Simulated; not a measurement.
Start of a relaxation of arsenene on arsenene (arsenene a predicted or substrate-bound sheet, here free):

```
CELL_PARAMETERS angstrom
      3.57185     0.00000     0.00000
     -1.78592     3.09331     0.00000
      0.00000     0.00000    24.15000
ATOMIC_POSITIONS crystal
  As 0.33333 0.66667 0.37267
  As 0.66666 0.33333 0.43064
  As 0.00000 0.00000 0.56936
  As 0.33333 0.66667 0.62733
```

All values below come from PBE+D3(BJ) (plane waves to 420 eV, PAW). Spin–orbit coupling is left out. Its k-point mesh 9×9×1, Fermi–Dirac width 0.01 eV. A dipole correction is on.

Held fixed: the whole cell; free forces relaxed under 0.012 eV/Å.

### Question
What does it relax into, and how much energy is released?

### Answer
The energy falls by 0.026 eV, and the end has space group P-3m1, which the start had and the run cannot lower; the largest move of an atom within the cell is 0.344 Å (As4).

```
CELL_PARAMETERS angstrom
      3.57185     0.00000     0.00000
     -1.78592     3.09331     0.00000
      0.00000     0.00000    24.15000
ATOMIC_POSITIONS crystal
  As 0.33333 0.66667 0.38690
  As 0.66667 0.33333 0.44433
  As 0.00000 0.00000 0.55567
  As 0.33333 0.66667 0.61310
```
